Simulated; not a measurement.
**Lu: response to strain**

Start from Lu in the hcp (Mg type) structure (space group P6_3/mmc, No. 194; a = 3.443 Å, c = 5.367 Å; relaxed with 0.1 eV smearing). Axes: x lies along a and z along c of the hexagonal cell.

Strains are applied to the cell and any free atomic positions relax.

Level of theory: PBEsol (PAW, spin-orbit coupling left out).

Notes on the quantities. pressure: mean of the normal stresses, compression positive; energy relative to the base: free energy F.

```json
[
 {"case": "base", "pressure": "0.0 GPa", "volume per atom": "27.55 Å³", "energy relative to the base": "0 meV/atom"},
 {"case": "uniaxial strain ε_xx = −3.00 %", "pressure": "1.6 GPa", "volume per atom": "26.72 Å³", "energy relative to the base": "+8.0 meV/atom"},
 {"case": "uniaxial strain ε_xx = −2.50 %", "pressure": "1.3 GPa", "volume per atom": "26.86 Å³", "energy relative to the base": "+5.5 meV/atom"},
 {"case": "uniaxial strain ε_xx = −2.00 %", "pressure": "1.0 GPa", "volume per atom": "27.00 Å³", "energy relative to the base": "+3.5 meV/atom"},
 {"case": "uniaxial strain ε_xx = −1.00 %", "pressure": "0.5 GPa", "volume per atom": "27.28 Å³", "energy relative to the base": "+0.9 meV/atom"},
 {"case": "uniaxial strain ε_xx = +0.50 %", "pressure": "-0.2 GPa", "volume per atom": "27.69 Å³", "energy relative to the base": "+0.2 meV/atom"},
 {"case": "uniaxial strain ε_xx = +1.00 %", "pressure": "-0.5 GPa", "volume per atom": "27.83 Å³", "energy relative to the base": "+0.8 meV/atom"},
 {"case": "uniaxial strain ε_xx = +1.50 %", "pressure": "-0.7 GPa", "volume per atom": "27.96 Å³", "energy relative to the base": "+1.8 meV/atom"},
 {"case": "uniaxial strain ε_xx = +2.00 %", "pressure": "-0.9 GPa", "volume per atom": "28.10 Å³", "energy relative to the base": "+3.2 meV/atom"},
 {"case": "uniaxial strain ε_xx = +3.00 %", "pressure": "-1.4 GPa", "volume per atom": "28.38 Å³", "energy relative to the base": "+7.1 meV/atom"}
]
```

Stability against distortions was not tested.
